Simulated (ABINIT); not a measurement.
# Worked example: self-consistent single point of Li₂O (Fm-3m, 3 atoms in the cell) in ABINIT

Computed with LDA (PW92), norm-conserving pseudopotentials (PseudoDojo nc-sr-04 LDA standard) (plane waves; ABINIT).

Input:

```
# Li2O, PseudoDojo nc-sr-04 LDA standard
pp_dirpath "./"
pseudos "Li.upf, O.upf"
acell 3*1.0 Angstrom
rprim
         0.0000000000    2.2984500000    2.2984500000
         2.2984500000    0.0000000000    2.2984500000
         2.2984500000    2.2984500000    0.0000000000
natom 3
ntypat 2
znucl 3 8
typat 1 1 2
xred
         0.2500000000    0.2500000000    0.2500000000
         0.7500000000    0.7500000000    0.7500000000
         0.0000000000    0.0000000000    0.0000000000
ecut 42
occopt 3
tsmear 0.00073499
nband 11
kptopt 1
ngkpt 8 8 8
nshiftk 1
shiftk 0 0 0
nstep 100
tolvrs 1.0e-11
prtwf 0
prtden 0
prtvol 1
enunit 2
```

The program printed (abridged):

```
 Symmetries : space group Fm -3 m (#225); Bravais cF (face-center cubic)

 -outvars: echo values of preprocessed input variables --------
            acell      1.8897261329E+00  1.8897261329E+00  1.8897261329E+00 Bohr
             ecut      4.20000000E+01 Hartree
           enunit           2
              ixc       -1012
         kptrlatt        8    0    0      0    8    0      0    0    8
          kptrlen      4.91404257E+01
            natom           3
            nband          11
            ngfft          36      36      36
             nkpt          29
            nstep         100
             nsym          48
           ntypat           2
           occopt           3
            rprim      0.0000000000E+00  2.2984500000E+00  2.2984500000E+00
                       2.2984500000E+00  0.0000000000E+00  2.2984500000E+00
                       2.2984500000E+00  2.2984500000E+00  0.0000000000E+00
          spgroup         225
           tolvrs      1.00000000E-11
           tsmear      7.34990000E-04 Hartree
            typat      1  1  2
             xred      2.5000000000E-01  2.5000000000E-01  2.5000000000E-01
                       7.5000000000E-01  7.5000000000E-01  7.5000000000E-01
                       0.0000000000E+00  0.0000000000E+00  0.0000000000E+00
            znucl        3.00000    8.00000

== DATASET  1 ==================================================================

 Real(R)+Recip(G) space primitive vectors, cartesian coordinates (Bohr,Bohr^-1):
 R(1)=  0.0000000  4.3434410  4.3434410  G(1)= -0.1151161  0.1151161  0.1151161
 R(2)=  4.3434410  0.0000000  4.3434410  G(2)=  0.1151161 -0.1151161  0.1151161
 R(3)=  4.3434410  4.3434410  0.0000000  G(3)=  0.1151161  0.1151161 -0.1151161
 Unit cell volume ucvol=  1.6388220E+02 bohr^3
 Angles (23,13,12)=  6.00000000E+01  6.00000000E+01  6.00000000E+01 degrees

 getcut: wavevector=  0.0000  0.0000  0.0000  ngfft=  36  36  36
         ecut(hartree)=     42.000   => boxcut(ratio)=   2.00893

12 -1012 1 -1 1944                            pspcod,pspxc,lmax,lloc,mmax
     nproj     2     2     0

12 -1012 2 -1 926                             pspcod,pspxc,lmax,lloc,mmax
     nproj     2     2     1

   1.38044375E+02                                ecore*ucvol(ha*bohr**3)

_setup2: Arith. and geom. avg. npw (full set) are    2131.658    2131.639

--- !BeginCycle
solver: {iscf: 7, nstep: 100, nline: 4, wfoptalg: 0, }
tolerances: {tolvrs: 1.00E-11, }
...

     iter   Etot(hartree)      deltaE(h)  residm     vres2
 ETOT  1  -30.738663596654    -3.074E+01 1.375E-01 5.227E+02
 ETOT  2  -30.674974499522     6.369E-02 1.021E-03 7.447E+02
 ETOT  3  -30.873249832435    -1.983E-01 5.578E-03 1.136E+01
 ETOT  4  -30.875864568569    -2.615E-03 1.201E-04 8.719E-02
 ETOT  5  -30.875883881200    -1.931E-05 3.466E-06 8.494E-03
 ETOT  6  -30.875885981656    -2.100E-06 1.042E-05 1.767E-05
 ETOT  7  -30.875885983358    -1.702E-09 2.944E-07 2.950E-06
 ETOT  8  -30.875885983755    -3.970E-10 1.032E-06 2.097E-08
 ETOT  9  -30.875885983762    -6.946E-12 3.602E-08 2.572E-10
 ETOT 10  -30.875885983762     7.461E-14 1.085E-07 1.487E-12

 At SCF step   10       vres2   =  1.49E-12 < tolvrs=  1.00E-11 =>converged.

 Cartesian components of stress tensor (hartree/bohr^3)
  sigma(1 1)=  1.96299597E-04  sigma(3 2)=  0.00000000E+00
  sigma(2 2)=  1.96299597E-04  sigma(3 1)=  0.00000000E+00
  sigma(3 3)=  1.96299597E-04  sigma(2 1)=  0.00000000E+00

 ----iterations are completed or convergence reached----

 reduced coordinates (array xred) for    3 atoms
       0.250000000000      0.250000000000      0.250000000000
       0.750000000000      0.750000000000      0.750000000000
       0.000000000000      0.000000000000      0.000000000000
 cartesian forces (eV/Angstrom) at end:
    1     -0.00000000000000    -0.00000000000000    -0.00000000000000
    2     -0.00000000000000    -0.00000000000000    -0.00000000000000
    3     -0.00000000000000    -0.00000000000000    -0.00000000000000
 frms,max,avg= 0.0000000E+00 0.0000000E+00   0.000E+00  0.000E+00  0.000E+00 e/A
 length scales=  1.889726132886  1.889726132886  1.889726132886 bohr
              =  1.000000000000  1.000000000000  1.000000000000 angstroms
 Fermi (or HOMO) energy (hartree) =   0.17059   Average Vxc (hartree)=  -0.37703
 Eigenvalues (hartree) for nkpt=  29  k points:
 kpt#   1, nband= 11, wtk=  0.00195, kpt=  0.0000  0.0000  0.0000 (reduced coord)
  -1.51471   -1.50054   -0.53141    0.02266    0.02266    0.02266    0.22004    0.45286
   0.45286    0.45286    0.71766
      occupation numbers for kpt#   1
   2.00000    2.00000    2.00000    2.00000    2.00000    2.00000    0.00000    0.00000
   0.00000    0.00000    0.00000
 prteigrs : prtvol=0 or 1, do not print more k-points.

 Fermi (or HOMO) energy (eV) =   4.64204   Average Vxc (eV)= -10.25950
 Eigenvalues (   eV  ) for nkpt=  29  k points:
 kpt#   1, nband= 11, wtk=  0.00195, kpt=  0.0000  0.0000  0.0000 (reduced coord)
 -41.21738  -40.83187  -14.46038    0.61651    0.61651    0.61651    5.98769   12.32286
  12.32286   12.32286   19.52850
 prteigrs : prtvol=0 or 1, do not print more k-points.

--- !EnergyTerms
comment             : Components of total free energy in Hartree
kinetic             :  2.15143761749245E+01
hartree             :  7.35827542870652E+00
xc                  : -7.41873166890737E+00
Ewald energy        : -1.87027480928880E+01
psp_core            :  8.42339042699877E-01
local_psp           : -2.27785869382762E+01
non_local_psp       : -1.16908099300210E+01
internal            : -3.08758859837617E+01
'-kT*entropy'       :  3.76319665007429E-16
total_energy        : -3.08758859837617E+01
total_energy_eV     : -8.40175585521734E+02
band_energy         : -7.21674261652235E+00
...

-Cartesian components of stress tensor (GPa)         [Pressure= -5.7753E+00 GPa]
- sigma(1 1)=  5.77533256E+00  sigma(3 2)=  0.00000000E+00
- sigma(2 2)=  5.77533256E+00  sigma(3 1)=  0.00000000E+00
- sigma(3 3)=  5.77533256E+00  sigma(2 1)=  0.00000000E+00

 Calculation completed.
```

The run converged in 10 iterations.

The starting cell has typed, rounded lattice constants, without a prior relaxation at this level. Its lattice was rescaled by up to half a per cent. With a pressure of about -6 GPa the cell is away from its equilibrium volume at this level.

Cost on one core of a shared machine: roughly 30 s.
